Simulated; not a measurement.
Band offsets of AlP less Si at a (110) junction, both in the zinc blende type on the lattice of Si strained by +1 %, plain interfaces, from a 7/7 superlattice relaxed at PBE. Every level ran on that geometry; hybrids on coarser meshes.

Levels used, each named beside its values: PBE (plane waves to 420 eV, PAW); HSE06 (plane waves to 420 eV, PAW). Geometries and values that name no level are of the first. No spin–orbit coupling; PBE gaps are too small against experiment. Its k-point mesh 6×5×1, Fermi–Dirac width 0.01 eV. HSE06 ran on meshes of its own (5×4×5, 4×3×1); its edges and gaps are taken over the mesh and over extra points off it, mostly where PBE has its edges.

```
level                     valence offset (eV)  conduction offset (eV)  alignment
------------------------  -------------------  ----------------------  ---------
PBE                                     -0.98                   +0.10          –
HSE06 edges, PBE line-up                    ?                       ?          –
HSE06                                       ?                       ?          –
```

**Question.** What belongs in the gaps?

**Answer.** 
- HSE06 edges, PBE line-up, valence offset (eV): -1.11
- HSE06 edges, PBE line-up, conduction offset (eV): +0.09
- HSE06, valence offset (eV): -1.11
- HSE06, conduction offset (eV): +0.10

Against the last row, PBE's valence offset differs by +0.13 eV and its conduction offset by 0.00 eV (PBE less that row).
